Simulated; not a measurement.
## By hand: adsorption energy of H2O on slab B, per molecule

Consider the adsorption energy of H2O on slab B, per molecule. Reaction: cell B + H2O (gas) → cell A. The sign is products less reactants.

A: a slab of CsI (CsCl type, Pm-3m) cut along (110), 19 atoms, rectangular cell of 9.33 × 6.60 Å (61.6 Å²), symmetry Pmm2 within 0.02 Å, 13.4 Å thick under 16 Å of vacuum, in-plane vectors held at the crystal's; planes from bottom to top: Cs2I2 × 4 | O | H2, its two faces unlike (dipole correction applied); added, foreign or displaced atoms, above the top plane: H2O bound through O to 1 Cs at 3.08 Å; against B it holds H2O more, on a cell with four atoms a plane. Spin state of A with PBE: run without spin.

B: a slab of CsI (CsCl type, Pm-3m) cut along (110), 16 atoms, rectangular cell of 9.33 × 6.60 Å (61.6 Å²), symmetry Pmma within 0.02 Å, 9.9 Å thick under 16 Å of vacuum, in-plane vectors held at the crystal's; planes from bottom to top: Cs2I2 × 4; all atoms within 0.5 Å of the crystal's sites, so no reconstruction; spin state with PBE: run without spin.

The program with PAW potentials; structures come from PBE relaxations, nuclei static, no net charge. The program runs with its default PAW set. A dispersion term (D3(BJ), or D4 for r2SCAN) was computed beside these levels and is taken off wherever the name lacks it. Spin-orbit coupling is left out. Cell A has symmetry Pmm2 within 0.02 Å and got no random move, so less symmetric positions, which may lie lower, weren't tried.

Total energies of the cells in eV, at zero smearing width. They compare only within one column; the weights balance every element.

```csv
cell,atoms,weight,PBE
A: CsI(110) slab with H2O,19,+1,-106092.63811
B: CsI(110) slab,16,−1,-105493.21899
H2O (gas),3,−1,-599.22149
```

PBE: (-106092.63811) − (-105493.21899) − (-599.22149) = -0.198 eV.

What follows from the PBE value: Per mole of the reaction as written, -0.198 eV × 96.485 = -19.1 kJ.

If desorption has no barrier beyond this energy and an assumed prefactor of 10^13 s⁻¹, the residence time 10^-13 s × exp(0.20 eV/k_BT) is 2.3×10^-10 s at 300 K and 4.8×10^-12 s at 600 K.
